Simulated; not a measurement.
Consider MgSe in the rock salt structure (space group Fm-3m, No. 225; a = 5.472 Å).

All numbers come from plane-wave PAW DFT at the r2SCAN level (unnamed code 500 eV), no spin-orbit coupling.

Base values:

Valley order: X along ⟨100⟩ 2.48 eV; Γ 3.44 eV

Modification: the cell is scaled by 0.9809 in all directions, atoms relaxed at fixed cell.

Question: What happens to the valley order?

Answer: The valley order (the lowest conduction-band minima on the path, energy above the VBM, named in the base's zone) becomes X along ⟨100⟩ 2.58 eV; Γ 3.87 eV (base: X along ⟨100⟩ 2.48 eV; Γ 3.44 eV).

Question: What happens to the mean gap deformation potential ΔEg/Δln V?

Answer: The mean gap deformation potential ΔEg/Δln V amounts to -1.7 eV.

The cells carry an imposed strain or load. Whether these cells are dynamically stable was not tested.
